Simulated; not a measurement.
The reference is MgSe in the rock salt structure (space group Fm-3m, No. 225; a = 5.508 Å). Axes: x, y, z lie along the cube axes.

All numbers come from PBE, PAW, 420 eV (no spin-orbit coupling).

It is then changed as follows: uniaxial strain ε_zz = −2.00 %, all other strain components held at zero; the atoms relax in the strained cell.

Question: Predict the stress tensor and what it implies for the stiffness.

Answer: Stress of the strained cell less that of the base (GPa, compression positive):
```
   0.71    0.00    0.00
   0.00    0.71    0.00
   0.00    0.00    2.57
```

Then −Δσ_ii/ε with ε = -0.0200 gives secant stiffness values (nonlinear terms included at this strain): C33 ≈ 129 GPa, C13 ≈ 36 GPa and C23 ≈ 36 GPa.

No phonon test of stability was made.
